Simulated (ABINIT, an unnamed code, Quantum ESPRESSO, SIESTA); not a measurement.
## Code comparison for NbN (Fm-3m, 2 atoms in the cell)

Self-consistent single point.

```xyz
2
Lattice="0.0000 2.2113 2.2113 2.2113 0.0000 2.2113 2.2113 2.2113 0.0000" Properties=species:S:1:pos:R:3 pbc="T T T"
Nb     2.2113     2.2113     2.2113
N      0.0000     0.0000     0.0000
```

Shared settings, as the unnamed code writes them: kpoints.mp_grid.grid = 17 17 17; scf.occupations.method = fermi_dirac; scf.occupations.width = 0.1 eV. Potentials and cutoffs stand in the table.

```json
[
 {"code": "ABINIT", "model": "LDA (PW92), norm-conserving pseudopotentials (PseudoDojo nc-sr-04 LDA standard)", "pressure (GPa)": "-14.02", "cutoff": "84 Ry"},
 {"code": "unnamed code", "model": "LDA (PW92), PAW files made with PBE", "pressure (GPa)": "-14.73", "cutoff": "default"},
 {"code": "SIESTA", "model": "LDA PW92, numerical atomic orbitals DZP, PseudoDojo LDA standard norm-conserving potentials (rewritten from UPF to PSML)", "pressure (GPa)": "-9.27", "cutoff": "grid 400 Ry"},
 {"code": "Quantum ESPRESSO", "model": "LDA (PZ), GBRV 1.5 ultrasoft (LDA) pseudopotentials", "pressure (GPa)": "-14.50", "cutoff": "40 Ry"}
]
```

On the unnamed code's run: spin polarisation is off.

The spread over the programs that give each value: pressure within 5.46 GPa.

SIESTA uses small atom-centred bases, whose incompleteness enters pressures, forces and empty levels differently from a plane-wave cutoff. The unnamed code's pressure is given at a fixed set of plane waves, as the other plane-wave codes print theirs; with its correction for the finite basis it is -14.40 GPa (the shift of 0.32 GPa shows how far the cutoff is from converged). The same LDA comes in different parametrisations, which differ slightly. In the pressure, SIESTA (by 5.24) lies more than 1 GPa from the median of the plane-wave programs.

The starting cell comes from a database of computed structures (which also holds hypothetical and non-ambient phases and stackings), without a prior relaxation at this level. Its lattice was rescaled by a random factor within 2.5 % of one.

Left out of this page: GPAW, Elk and FLEUR (not drawn, or without a comparable value).

Keys are those of the unnamed code.
